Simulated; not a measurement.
# TlBr: strain along the normal

TlBr (CsCl type, Pm-3m, 28.301 Å³/atom at rest) under an equal strain ε in the (001) plane with the normal axis free, as in a coherent film. LDA in a plane-wave DFT program (PAW, default set), 420 eV, 9×9×9 Γ-centred mesh, Fermi-Dirac smearing 0.05 eV; ions are relaxed within the symmetry of each cell.

Here s stands for strain and y for normal strain.

| strain (%) | normal strain (%) |
|---|---|
| -1.50 | 1.55 |
| -1.00 | 1.01 |
| -0.50 | 0.49 |
| 0.00 | 0.00 |
| 0.50 | -0.51 |
| 1.00 | -0.99 |
| 1.50 | -1.45 |
| 3.00 | ? |

The 7 complete rows are fitted with a straight line, y against s. Means: s 0, y 0.014. About the means, the sum of products is -7.0000 and the sum of squares of s is 7.0000; the slope is their ratio. Least squares gives y = 0.014 - 1.0000·s. Residuals (row less fit): 0.036, -0.004, -0.024, -0.014, -0.024, -0.004, 0.036; standard error 0.028 (degrees of freedom: 5). The slope, -1.00 ± 0.01, is the elastic response of the normal axis, −2C12/C11 for this plane.

Task: What does the fit predict for y at s = 3.00, and how far is the calculated value from it?

Result: y = 0.014 - 1.0000 × 3.0 = -2.986%. The calculation gives -2.70%, 0.286% above the prediction (6.7 % of the range of y in the table with this row filled in). The row lies outside the fitted rows, so this is an extrapolation. From the scatter of the fitted rows alone, a prediction at this place has a standard error of 0.044%, so the miss is 6.5 times that.

One order more, fitted to all 13 runs of the series, follows each far more closely than this miss, so the miss is the next term of a smooth law. The primitive cell can neither tilt nor turn polar against its symmetry, as such crystals can under strain. Rows are the converged runs of the series near zero and its far end; series whose fitted rows scatter by over a few per cent of the range, as at a crossing or softening among them, aren't shown in this form. Most that stay on the fit to the last digits aren't either.
